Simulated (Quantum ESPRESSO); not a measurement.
Quantum ESPRESSO run on NaAu2 (Fd-3m, 6 atoms in the cell): zone-centre phonon calculation.

Method: LDA (PZ), GBRV 1.5 ultrasoft (LDA) pseudopotentials (plane waves; Quantum ESPRESSO 7.5).

```xyz
6
Lattice="-3.9329 0.0000 3.9329 0.0000 3.9329 3.9329 -3.9329 3.9329 0.0000" Properties=species:S:1:pos:R:3 pbc="T T T"
Na    -5.8993     5.8993     5.8993
Na    -3.9329     3.9329     3.9329
Au    -0.9832     2.9497     2.9497
Au    -0.9832     0.9832     0.9832
Au    -2.9497     0.9832     2.9497
Au    -2.9497     2.9497     0.9832
```

Reference input (self-consistent single point, DFT, LDA (PZ), plane waves, GBRV 1.5 ultrasoft (LDA) pseudopotentials): ecutwfc = 40 Ry; ecutrho = 320 Ry; occupations = smearing; smearing = fd; degauss = 0.0073499 Ry; potentials = {Na: na_lda_v1.5.uspp.F.UPF, Au: au_lda_v1.uspp.F.UPF}; K_POINTS = automatic 4 4 4 0 0 0; conv_thr = 1e-10 Ry; mixing_beta = 0.7. This run's input differs from it in these lines:

```diff
@@ -12,4 +12,4 @@
   ntyp = 2
-  ecutwfc = 40
-  ecutrho = 320
+  ecutwfc = 24
+  ecutrho = 192
   occupations = 'smearing'
```

Step 2 (ph.x):

```fortran
phonons at the zone centre
&INPUTPH
  outdir = './work'
  tr2_ph = 1.0d-14
  fildyn = 'dyn.G'
/
0.0 0.0 0.0
```

Step 3 (dynmat.x):

```fortran
&INPUT
  fildyn = 'dyn.G'
  asr = 'simple'
/
```

The program printed (abridged):

Output of step 1:

```
     Self-consistent Calculation

     iteration #  1     ecut=    24.00 Ry     beta= 0.70

     Threshold (ethr) on eigenvalues was too large:
     Diagonalizing with lowered threshold

     total energy              =    -649.64586188 Ry
     estimated scf accuracy    <       0.49771130 Ry

     iteration #  2     ecut=    24.00 Ry     beta= 0.70

     total energy              =    -649.78700290 Ry
     estimated scf accuracy    <       0.56805283 Ry

     iteration #  3     ecut=    24.00 Ry     beta= 0.70

     total energy              =    -649.88507940 Ry
     estimated scf accuracy    <       0.00303202 Ry

   [... 6 blocks of this kind left out ...]

     iteration # 10     ecut=    24.00 Ry     beta= 0.70

     total energy              =    -649.88752538 Ry
     estimated scf accuracy    <          9.2E-10 Ry

     iteration # 11     ecut=    24.00 Ry     beta= 0.70
     End of self-consistent calculation

     the Fermi energy is     9.9103 ev

!    total energy              =    -649.88752538 Ry
     estimated scf accuracy    <          9.0E-12 Ry
     smearing contrib. (-TS)   =      -0.00735907 Ry
     internal energy E=F+TS    =    -649.88016631 Ry

     convergence has been achieved in  11 iterations

     Forces acting on atoms (cartesian axes, Ry/au):

     atom    1 type  1   force =     0.00000000    0.00000000   -0.00000000
   [... zero for the other atoms too ...]

     Total force =     0.000000     Total SCF correction =     0.000000

          total   stress  (Ry/bohr**3)                   (kbar)     P=     -250.26
  -0.00170121  -0.00000000   0.00000000         -250.26       -0.00        0.00
  -0.00000000  -0.00170121   0.00000000           -0.00     -250.26        0.00
   0.00000000   0.00000000  -0.00170121            0.00        0.00     -250.26

   JOB DONE.
```

Output of step 2:

```
     Reading xml data from directory:

     ./work/pwscf.save/

     G-vector sticks info
     --------------------
     sticks:   dense  smooth     PW     G-vecs:    dense   smooth      PW
     Sum        1459     745    211                36685    13107    2109

     Reading collected, re-writing distributed wavefunctions in ./work/

     Number and degeneracy of irreps per q-point
       N         xq(1)         xq(2)         xq(3)   N irreps
       1   0.000000000   0.000000000   0.000000000       7
        3   1   2   3   3   3   3

     Calculation of q =    0.0000000   0.0000000   0.0000000

     phonons at the zone centre

     bravais-lattice index     =            2
     lattice parameter (alat)  =      14.8641  a.u.
     unit-cell volume          =     821.0281 (a.u.)^3
   [... lines left out ...]

     Atomic displacements:
     There are    7 irreducible representations

     Representation     1      3 modes -  To be done

     Representation     2      1 modes -  To be done

     Representation     3      2 modes -  To be done

     Representation     4      3 modes -  To be done

     Representation     5      3 modes -  To be done

     Representation     6      3 modes -  To be done

     Representation     7      3 modes -  To be done

     Alpha used in Ewald sum =   1.7000
     Representation #   1 modes #   1   2   3

     Self-consistent Calculation

      iter #   1   av.it.:   5.9
      thresh= 1.000E-02 alpha_mix =  0.700 |ddv_scf|^2 =  5.257E-07

      iter #   2   av.it.:  13.2
      thresh= 7.251E-05 alpha_mix =  0.700 |ddv_scf|^2 =  4.466E-08

   [... 4 blocks of this kind left out ...]

      iter #   7   av.it.:  13.7
      thresh= 2.203E-08 alpha_mix =  0.700 |ddv_scf|^2 =  7.481E-15
     End of self-consistent calculation

     Convergence has been achieved

     Representation #   2 mode #   4

     Self-consistent Calculation

      iter #   1   av.it.:   5.8
      thresh= 1.000E-02 alpha_mix =  0.700 |ddv_scf|^2 =  2.877E-05

      iter #   2   av.it.:  10.4
      thresh= 5.364E-04 alpha_mix =  0.700 |ddv_scf|^2 =  5.344E-05

   [... 4 blocks of this kind left out ...]

      iter #   7   av.it.:  10.8
      thresh= 1.251E-08 alpha_mix =  0.700 |ddv_scf|^2 =  1.460E-16

     End of self-consistent calculation

     Convergence has been achieved

   [... 4 blocks of this kind left out ...]

     Representation #   7 modes #  16  17  18

     Self-consistent Calculation

      iter #   1   av.it.:   5.3
      thresh= 1.000E-02 alpha_mix =  0.700 |ddv_scf|^2 =  1.013E-07

      iter #   2   av.it.:  12.9
   [... lines left out ...]

     Mode symmetry, O_h (m-3m)  point group:

     freq (   1-   3) =          8.8  [cm-1]   --> T_1u G_15  G_4- I
     freq (   4-   6) =         64.0  [cm-1]   --> T_2u G_25  G_5-
     freq (   7-   8) =         76.1  [cm-1]   --> E_u  G_12' G_3-
     freq (   9-  11) =        102.0  [cm-1]   --> T_1u G_15  G_4- I
     freq (  12-  14) =        125.8  [cm-1]   --> T_1u G_15  G_4- I
     freq (  15-  17) =        143.6  [cm-1]   --> T_2g G_25' G_5+ R
     freq (  18-  18) =        190.6  [cm-1]   --> A_2u G_2'  G_2-
   JOB DONE.
```

Output of step 3:

```
     diagonalizing the dynamical matrix ...

 q =      0.00000000     0.00000000     0.00000000
 **************************************************************************
     freq (    1) =       0.000000 [THz] =       0.000000 [cm-1]
 ( -0.017331   0.000000    -0.275472   0.000000     0.300802   0.000000   )
 ( -0.017331   0.000000    -0.275472   0.000000     0.300802   0.000000   )
 ( -0.017331   0.000000    -0.275472   0.000000     0.300802   0.000000   )
 ( -0.017331   0.000000    -0.275472   0.000000     0.300802   0.000000   )
 ( -0.017331   0.000000    -0.275472   0.000000     0.300802   0.000000   )
 ( -0.017331   0.000000    -0.275472   0.000000     0.300802   0.000000   )
     freq (    2) =       0.000000 [THz] =       0.000001 [cm-1]
   [... lines left out ...]
 ( -0.000000   0.000000     0.000000   0.000000    -0.000000   0.000000   )
 (  0.288675   0.000000     0.288675   0.000000     0.288675   0.000000   )
 (  0.288675   0.000000    -0.288675   0.000000    -0.288675   0.000000   )
 ( -0.288675   0.000000    -0.288675   0.000000     0.288675   0.000000   )
 ( -0.288675   0.000000     0.288675   0.000000    -0.288675   0.000000   )
 **************************************************************************
```

The self-consistent step converged in 11 iterations. Its pressure is mostly an artefact of the low cutoff: the same cell gives -5.16 GPa at 40 Ry, against -25.03 GPa here at 24 Ry. 

Summary of the result:
```
Item                                                                                                                          Result
--------------------------------------------------------  --------------------------------------------------------------------------
Free energy E − TS                                                                                                     -8842.1702 eV
Fermi level (on the code's own zero)                                                                                         9.91 eV
Pressure                                                                                                                  -25.03 GPa
Zone-centre frequencies (cm⁻¹; negative means imaginary)  0, 0, 0, 64, 64, 64, 76, 76, 98, 98, 98, 125, 125, 125, 140, 140, 140, 190
```

The starting cell comes from a database of computed structures (which also holds hypothetical and non-ambient phases and stackings), without a prior relaxation at this level. Its lattice was rescaled by up to half a per cent.
